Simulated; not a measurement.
## V_In+V_O in bixbyite In2O3

Level of theory: PBE, PAW (plane waves to 420 eV). The supercell holds 80 host sites (1×1×1 repeats of a cell of 80 atoms), with a 2×2×2 Γ-centred k-point sampling for the final energies. Sites at the start: the In site at Wyckoff position 8b; O 2.21 Å away. Energies of charged states are corrected for periodic images (point charge plus alignment at distant sites). Dielectric constants: PBE linear response of the host. Host gap at this level: 0.94 eV. These values are not converged in cell size to better than tenths of an eV. Levels are measured in PBE's own, too narrow, gap. Spin–orbit coupling is left out. Each state is the lowest found from its start.

Formation energies E_f are given with the Fermi level at the valence-band maximum. Chemical conditions: In-rich (Δμ(In) = 0.00 eV, Δμ(O) = -2.59 eV; only phases computed here count, gases as isolated molecules at 0 K); O-rich (Δμ(In) = -3.89 eV, Δμ(O) = 0.00 eV; only phases computed here count, gases as isolated molecules at 0 K). Reference phases: In: tetragonal indium, O: O2 molecule in a box.

The name describes the start.

Charges with a result: +1, 0, −1. Others weren't obtained, and one of them could lie lower, also by skipping a charge.

| charge | moment (μB) | point group | largest move off a lattice site (Å) | image correction with alignment (eV) | E_f, In-rich (eV) | E_f, O-rich (eV) | above the lowest spin state (eV) |
|---|---|---|---|---|---|---|---|
| +1† | 2.0 | – | 0.29 | -0.34 | – | – | 0.00 |
| +1† | not spin-polarised | – | 0.29 | -0.37 | – | – | 0.15 |
| 0 | 1.0 | C1 | 0.29 | 0.00 | 5.21 | 3.92 | 0.00 |
| 0 | 1.0 | C1 | 0.29 | 0.00 | 5.21 | 3.92 | 0.00 |
| −1 | 0.0 | C1 | 0.30 | 0.60 | 5.70 | 4.41 | 0.00 |
| −1 | not spin-polarised | C1 | 0.30 | 0.60 | 5.70 | 4.41 | 0.00 |

† Not settled in this cell, so no level is given: charge +1: a large or scattered potential alignment.

Point groups are those of the whole cell at tolerances of 0.03 and 0.1 Å ("near" where only the looser one holds); none is given for unsettled states.

Starting moments that weren't kept: charge 0 began with 3 μB and ended with 1.0; charge −1 began with 2 μB and ended with 0.0.

Transition levels above the valence-band maximum: ε(0/−1) = 0.49 eV. With a charge missing or unsettled, these needn't be thermodynamic levels.

Flagged in the runs: a host whose relaxation on this sampling wasn't shown to rest, a strain field that reaches the edge of the cell, host ions not shown at rest.

All states together cost about 9 core-hours (a rough figure).
